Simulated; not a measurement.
Short convergence ladders for Ag3Au (I4/mmm, 4 atoms in the cell)

```
Ag3Au
1.0
   -2.05332     2.05332     4.08531
    2.05332    -2.05332     4.08531
    2.05332     2.05332    -4.08531
Ag Au
3 1
Direct
  0.75000   0.25000   0.50000
  0.25000   0.75000   0.50000
  0.50000   0.50000   0.00000
  0.00000   0.00000   0.00000
```

Base method: LDA (PW92), default PAW files made with PBE (plane waves).

Base settings: basis.ecutwfc = 30.9 Ry; kpoints.mp_grid.grid = 11 11 11; hamiltonian.xc = lda; hamiltonian.pseudopotentials = {kind: paw} (the program's default PAW files); scf.occupations.method = gaussian; scf.occupations.width = 0.0073 Ry.

Core times come from one kind of shared machine, to one figure; runs under 30 s give none.

**Zone-centre phonons against the cutoff**

In this ladder: phonons.method = dfpt.

The mesh stays at the base's, so the ladder's end is converged at best in this setting alone.

Frequencies are those of the unrelaxed cell, without the LO-TO term of polar crystals.

Only quantities that move along the ladder and can be compared are tabulated.

| basis.ecutwfc | highest zone-centre frequency (cm⁻¹) | lowest optical frequency (cm⁻¹) | core time / last (rough) |
|---|---|---|---|
| 15.4 Ry | 0.0 | -79.6 | 0.3 |
| 21.7 Ry | 151.4 | 87.4 | 0.6 |
| 26.1 Ry | 148.9 | 85.2 | 0.7 |
| 30.9 Ry | 149.2 | 85.5 | 1 |

Coarsest basis.ecutwfc that holds the lowest optical frequency within 10 cm⁻¹ of the last step, with all finer ones: 21.7 Ry; the step before is off by 170 cm⁻¹.

Coarsest basis.ecutwfc that holds the highest zone-centre frequency within 1 cm⁻¹ of the last step, with all finer ones: 26.1 Ry; the step before is off by 2.2 cm⁻¹.

**Zone-centre phonons against the mesh**

In this ladder: phonons.method = dfpt.

Frequencies are those of the unrelaxed cell, without the LO-TO term of polar crystals.

Only quantities that move along the ladder and can be compared are tabulated.

```tsv
kpoints.mp_grid.grid	highest zone-centre frequency (cm⁻¹)	lowest optical frequency (cm⁻¹)	core time / last (rough)
3 3 3	148.3	72.0	–
4 4 4	152.0	92.0	0.2
5 5 5	150.3	78.6	0.2
7 7 7	150.3	86.1	0.5
9 9 9	149.2	86.5	1
```

Coarsest kpoints.mp_grid.grid that holds the lowest optical frequency within 1 cm⁻¹ of the last step, with all finer ones: 7 7 7; the step before is off by 7.9 cm⁻¹.

Coarsest kpoints.mp_grid.grid that holds the highest zone-centre frequency within 2 cm⁻¹: not settled: the last two steps still differ by 1.1 cm⁻¹, over half the tolerance, so the ladder does not show it.

On the base run: the starting cell comes from a database of computed structures (which also holds hypothetical and non-ambient phases and stackings), without a prior relaxation at this level. Its lattice was rescaled by up to half a per cent. In the base run, with a pressure of about -8 GPa the cell is away from its equilibrium volume at this level.

Keys are those of the program.
